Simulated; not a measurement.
The starting structures come from a database of crystals and need not be the phases stable at ambient conditions.

 Where the default PAW files enter, the runs use the earlier of the program's two default sets.

Consider the following.

```
CELL_PARAMETERS angstrom
      6.52097     0.00000     0.00000
     -3.26048     5.64732     0.00000
      3.26048     1.88244     5.32435
ATOMIC_POSITIONS crystal
  Cd 0.50000 0.75000 0.75000
  Cd 0.00000 0.00000 0.00000
  In 0.25000 0.37500 0.37500
  In 0.75000 0.37500 0.37500
  In 0.25000 0.87500 0.37500
  In 0.75000 0.37500 0.87500
  O  0.27650 0.13825 0.58525
  O  0.77650 0.61175 0.61175
  O  0.27650 0.13825 0.13825
  O  0.77650 0.16475 0.61175
  O  0.72350 0.13825 0.13825
  O  0.22350 0.61175 0.16475
  O  0.72350 0.58525 0.13825
  O  0.22350 0.61175 0.61175
```

Space group of this cell: Fd-3m, spinel. The cell is taken as given; by r2SCAN its mean pressure is -0.9 GPa.

Method: r2SCAN (plane waves, PAW).

The current runs along the normal of the first two printed vectors; no spin-orbit coupling. Scaled by the factor s: both lengths across the current (ions clamped). The meshes follow the cell: 8×8×8 and 6×6 across at s = 0.98, 8×8×8 and 6×6 across at s = 1.00, 6×6×6 and 6×6 across at s = 1.02.

```
s     mean pressure (GPa)  band gap (eV)
----  -------------------  -------------
0.98                  5.8           1.67
1.00                 -0.9           1.54
1.02                 -6.3              ?
```

Task: Take the slope of the band gap against ln s from the two given rows, extrapolate to s = 1.02, and say what the run there gives.

Result: Slope = (1.67 − 1.54) / ln 0.98 = -6.43 eV. The line gives 1.54 + (-6.43) × ln 1.02 = 1.41 eV. The run gives 1.33 eV, 0.08 eV under the line, 65 % of the predicted step.
